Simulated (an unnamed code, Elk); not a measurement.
An Elk input for a self-consistent single point of ZnHg₃ (Fm-3m, 4 atoms in the cell) (DFT, LDA (PW92), all-electron FP-LAPW, Elk's shipped species files, APW+lo basis with extra local orbitals):

```
tasks
  0

rgkmax
  8.0

gmaxvr
  14.0

nxlo
  2

lorbcnd
  .true.

lmaxi
  3

stype
  0

swidth
  0.00734986

maxscl
  100

scale
  1.889726125

avec
    0.0000000000    3.6777240000    3.6777240000
    3.6777240000    0.0000000000    3.6777240000
    3.6777240000    3.6777240000    0.0000000000

sppath
  'species/'

atoms
  2
  'Zn.in'
  1
  0.0000000000  0.0000000000  0.0000000000    0.0 0.0 0.0
  'Hg.in'
  3
  0.2500000000  0.2500000000  0.2500000000    0.0 0.0 0.0
  0.7500000000  0.7500000000  0.7500000000    0.0 0.0 0.0
  0.5000000000  0.5000000000  0.5000000000    0.0 0.0 0.0

ngridk
  8 8 8
```

### Question
Write the same calculation as an input for the unnamed code.

### Answer
One input that does it (others would too):

Unnamed-code input:
```yaml
# ZnHg3
crystal:
  lattice:
    - [0.000000, 3.677724, 3.677724]
    - [3.677724, 0.000000, 3.677724]
    - [3.677724, 3.677724, 0.000000]
  atoms:
    - { symbol: Zn, position_ang: [0.000000, 0.000000, 0.000000] }
    - { symbol: Hg, position_ang: [1.838862, 1.838862, 1.838862] }
    - { symbol: Hg, position_ang: [5.516586, 5.516586, 5.516586] }
    - { symbol: Hg, position_ang: [3.677724, 3.677724, 3.677724] }
basis:
  ecutwfc: 420.0 eV
kpoints:
  mp_grid: { grid: [8, 8, 8] }
hamiltonian:
  xc: lda
  pseudopotentials: { paw: { folder: ./paw }, kind: paw }
scf:
  occupations: { method: gaussian, width: 0.2 eV }
output:
  forces: true
  eigenvalues: true
  stress: true
```

Basis, cutoffs, solver keys and any potentials are the target program's own. This input uses DFT, LDA (PW92), plane waves, PAW files made with PBE. LDA parametrisations can differ slightly between programs.

The starting cell comes from a database of computed structures (which also holds hypothetical and non-ambient phases and stackings), without a prior relaxation at this level. Its lattice was rescaled by a random factor within 2.5 % of one.
